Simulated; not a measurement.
A periodic model of liquid or glassy (it is in mid-quench) Ge12Sb12Te30Ag3: The frame is taken from the quench, at a set temperature of 797 K (mean kinetic temperature of the ramp that ends there 883 K), run with the CHGNet potential and a short-range wall. The volume is set by the preparation, not predicted. It is a model cell: composition and starting density were chosen by hand, and all elements were melted together. Levels lie close to the Fermi energy in this frame, and no moments were tried. The stretch lasted under a few ps.

```
CELL_PARAMETERS angstrom
     12.17724     0.00000     0.00000
      0.00000    12.17724     0.00000
      0.00000     0.00000    12.17724
ATOMIC_POSITIONS crystal
  Ge 0.10174 0.59910 0.73053
  Ge 0.08820 0.01005 0.00263
  Ge 0.22844 0.18962 0.36156
  Ge 0.99585 0.31711 0.81048
  Ge 0.30063 0.89083 0.17844
  Ge 0.47019 0.10112 0.72584
  Ge 0.38714 0.57448 0.83283
  Ge 0.88528 0.28192 0.55642
  Ge 0.10002 0.21399 0.66350
  Ge 0.76963 0.59469 0.78007
  Ge 0.00903 0.03894 0.79776
  Ge 0.58736 0.41310 0.39679
  Sb 0.39109 0.47064 0.53203
  Sb 0.98880 0.64466 0.09900
  Sb 0.94196 0.80599 0.40654
  Sb 0.93699 0.12959 0.27498
  Sb 0.65870 0.23361 0.55406
  Sb 0.77381 0.03114 0.05263
  Sb 0.52666 0.35796 0.18182
  Sb 0.61056 0.89587 0.30218
  Sb 0.75365 0.64747 0.42972
  Sb 0.82146 0.26708 0.04288
  Sb 0.27630 0.97157 0.73590
  Sb 0.20603 0.21845 0.98196
  Te 0.48315 0.91170 0.64363
  Te 0.59416 0.17356 0.94136
  Te 0.70694 0.78559 0.88038
  Te 0.43044 0.17200 0.49212
  Te 0.00921 0.82871 0.90650
  Te 0.02069 0.55753 0.33724
  Te 0.11780 0.29038 0.17664
  Te 0.79109 0.76273 0.20306
  Te 0.71322 0.13801 0.25736
  Te 0.21924 0.70434 0.16263
  Te 0.46348 0.75089 0.39310
  Te 0.48746 0.86201 0.05446
  Te 0.41752 0.14689 0.21349
  Te 0.89543 0.06812 0.52984
  Te 0.79838 0.49471 0.01038
  Te 0.07725 0.47555 0.93655
  Te 0.75257 0.41380 0.27273
  Te 0.09380 0.93115 0.23737
  Te 0.79482 0.00284 0.76267
  Te 0.34280 0.49296 0.25917
  Te 0.55412 0.61999 0.64972
  Te 0.12509 0.36056 0.48886
  Te 0.33417 0.79112 0.85770
  Te 0.19664 0.01959 0.51246
  Te 0.74078 0.88314 0.49520
  Te 0.76819 0.34416 0.72528
  Te 0.14045 0.77649 0.60454
  Te 0.89929 0.59572 0.60540
  Te 0.36717 0.38082 0.72954
  Te 0.55309 0.56923 0.96367
  Ag 0.30972 0.42890 0.04587
  Ag 0.52860 0.63916 0.19352
  Ag 0.37116 0.04723 0.02943
```

Method: PBE-D3(BJ), scalar-relativistic without spin-orbit coupling, PAW (unnamed code default set, large-core Te) (plane waves to 420 eV). Sampling: one k-point at (1/4, 1/4, 1/4); Fermi-Dirac width 0.1 eV; no spin polarisation, though the count of electrons is odd. One k-point is coarse where levels lie close to the Fermi energy, as here: forces can move by some tenths of an eV/Å on a denser mesh.

Task: What static pressure (without the ions' kinetic part) does the frame have on this sampling and cutoff?

Result: 0.17 GPa

Task: What forces act on the atoms?

Result: 
```
atom     Fx     Fy     Fz
----  -----  -----  -----
Ge1   -0.05  -0.05  -0.07
Ge2   -0.22  -0.30   0.63
Ge3    0.06   0.35  -0.23
Ge4   -0.70  -0.57   0.65
Ge5    1.45   1.01   0.56
Ge6    0.19   1.49   0.40
Ge7   -0.18   0.06  -0.67
Ge8    0.91   0.88  -1.08
Ge9    0.63   0.01  -0.62
Ge10  -0.76  -0.16   0.21
Ge11  -0.32  -0.11  -0.05
Ge12  -0.92  -0.35   1.48
Sb13   0.47   0.56  -0.91
Sb14  -0.11   0.01   0.32
Sb15   1.09  -0.68  -0.50
Sb16   1.21  -0.07   0.54
Sb17  -0.80  -0.22  -0.75
Sb18  -0.58  -0.58  -0.65
Sb19  -0.49  -0.20  -0.41
Sb20  -0.15   0.55  -0.74
Sb21  -0.62  -0.31  -0.60
Sb22   0.35  -0.16  -0.39
Sb23  -0.66   0.96  -0.07
Sb24   0.75   0.04  -0.53
Te25   0.59  -1.03  -0.64
Te26   0.53  -0.22   0.22
Te27  -0.05   0.39   0.05
Te28   0.06  -0.15   0.27
Te29   0.11  -0.54   0.37
Te30  -0.09   0.18  -0.59
Te31  -0.44   0.23   0.13
Te32  -0.25   0.25  -0.19
Te33  -1.13  -0.34   0.07
Te34  -0.49  -1.57  -0.12
Te35  -0.21  -0.38  -0.09
Te36   0.80  -0.32  -0.20
Te37  -0.02   0.28   1.21
Te38   0.79  -0.24  -0.30
Te39  -0.13   1.00  -0.25
Te40   0.61   0.56   0.23
Te41   1.69   0.67  -0.57
Te42  -1.05   0.34   0.12
Te43  -0.35  -0.26   0.57
Te44  -0.06   0.35  -0.23
Te45  -0.20  -0.09  -0.03
Te46   0.02   0.21  -0.06
Te47  -0.07  -0.87   1.03
Te48  -0.25  -0.14  -0.64
Te49  -1.13   0.05   0.98
Te50  -0.38   0.08   1.49
Te51   0.09   0.38  -0.44
Te52   0.91  -0.20   0.51
Te53  -0.45  -1.02   1.22
Te54   1.01  -0.16   1.11
Ag55  -0.23  -0.14  -0.36
Ag56  -0.22   0.07  -0.10
Ag57  -0.58   0.50  -1.29
```
(forces in eV/Å)
